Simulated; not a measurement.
**LaFePO with two functionals, pressure 1.5 GPa**

The parent structure is LaFePO (space group P4/nmm, No. 129; a = 3.932 Å, c = 8.508 Å; non-magnetic; a cell from a computed database, its experimental status unchecked).

(Cell as relaxed with PBE.)

Levels (PAW): PBE (420 eV, no spin-orbit coupling); PBEsol (420 eV, no SOC).

Each level relaxes its own structure.

```csv
base,PBE,PBEsol
volume per atom,16.44 Å³,15.78 Å³
lattice parameter a,3.932 Å,3.883 Å
band gap,zero,zero
```

The change: cell and atoms relaxed at a pressure of 1.5 GPa.

```tsv
quantity	PBE	PBEsol
shortest interatomic distance	2.224 Å	___
c/a ratio	2.154	___
```

Predict the PBEsol column.


- shortest interatomic distance, PBEsol: 2.198 Å
- c/a ratio, PBEsol: 2.148

PBE's shortest interatomic distance lies 0.0253 Å above PBEsol's (1.2 %); PBE's c/a ratio lies 0.0068 above PBEsol's. Neither level is exact; PBEsol is the comparison here, not a measurement.

Load acts through the strain it causes; cell and atoms are relaxed under it. Stability against distortions was not tested. Starting moments died away, wholly or in part, for the base; another magnetic solution may exist. No Hubbard U is applied and the magnetic state is the run's own (LaFePO not spin-polarised; LaFePO non-magnetic); other magnetic orders, which need larger cells, were not tried and can change the gap. The final runs are not spin-polarised.
